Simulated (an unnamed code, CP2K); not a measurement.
An unnamed-code input for a self-consistent single point of Tl (P-1, 2 atoms in the cell) (DFT, PBE, plane waves, default PAW files):

Unnamed-code input:
```yaml
# Tl
crystal:
  lattice:
    - [1.716506, -2.973076, 0.000000]
    - [1.716506, 2.973076, 0.000000]
    - [0.000000, 0.000000, 5.476944]
  atoms:
    - { symbol: Tl, position_ang: [1.704829, 0.999515, 1.376597] }
    - { symbol: Tl, position_ang: [1.728183, -0.999515, 4.100347] }
kpoints:
  mp_grid: { grid: [8, 8, 4] }
hamiltonian:
  xc: pbe
  pseudopotentials: { kind: paw }
scf:
  occupations: { method: gaussian, width: 0.05 }
output:
  forces: true
  eigenvalues: true
  stress: true
```

Task: Give the CP2K input for the same structure, mesh, smearing and functional.

Result: This is the input that was run; spellings and numerical settings could be chosen otherwise.

```
&GLOBAL
  PROJECT bulk
  RUN_TYPE ENERGY_FORCE
  PRINT_LEVEL MEDIUM
&END GLOBAL
&FORCE_EVAL
  METHOD Quickstep
  STRESS_TENSOR ANALYTICAL
  &DFT
    BASIS_SET_FILE_NAME BASIS_MOLOPT_UZH
    POTENTIAL_FILE_NAME POTENTIAL_UZH
    &QS
      METHOD GPW
      EPS_DEFAULT 1E-10
    &END QS
    &MGRID
      CUTOFF 500
      REL_CUTOFF 60
      NGRIDS 5
    &END MGRID
    &SCF
      SCF_GUESS ATOMIC
      EPS_SCF 1E-7
      MAX_SCF 100
      ADDED_MOS 5
      &DIAGONALIZATION
        ALGORITHM STANDARD
      &END DIAGONALIZATION
      &MIXING
        METHOD BROYDEN_MIXING
        ALPHA 0.2
        NBUFFER 10
        BETA 1
      &END MIXING
      &SMEAR ON
        METHOD GAUSSIAN
        SIGMA [eV] 0.05
      &END SMEAR
    &END SCF
    &KPOINTS
      SCHEME MACDONALD 8 8 4 0.0625 0.0625 0.125
    &END KPOINTS
    &XC
      &XC_FUNCTIONAL PBE
      &END XC_FUNCTIONAL
    &END XC
    &PRINT
      &MO
        EIGENVALUES T
        OCCUPATION_NUMBERS T
        NDIGITS 8
        FILENAME mo
        &EACH
          QS_SCF 0
        &END EACH
        ADD_LAST NUMERIC
      &END MO
      &MULLIKEN ON
      &END MULLIKEN
    &END PRINT
  &END DFT
  &SUBSYS
    &CELL
      A 3.43301200 0.00000000 0.00000000
      B -1.71650700 2.97307600 0.00000000
      C 0.00000000 0.00000000 5.47694400
      PERIODIC XYZ
    &END CELL
    &COORD
      SCALED
      Tl       0.32850400     0.66469300     0.25134400
      Tl       0.67149600     0.33530700     0.74865600
    &END COORD
    &KIND Tl
      BASIS_SET DZVP-MOLOPT-PBE-GTH-q13
      POTENTIAL GTH-PBE-q13
    &END KIND
  &END SUBSYS
  &PRINT
    &FORCES ON
    &END FORCES
    &STRESS_TENSOR ON
    &END STRESS_TENSOR
  &END PRINT
&END FORCE_EVAL
```

Basis, cutoffs, solver keys and any potentials are the target program's own. This input uses DFT PBE, GPW, DZVP-MOLOPT-PBE-GTH basis, GTH-PBE potentials (POTENTIAL_UZH).

The starting cell has typed, rounded lattice constants, without a prior relaxation at this level. Its lattice was rescaled by a random factor within 2.5 % of one. For this run, on top of that: atoms moved at random.
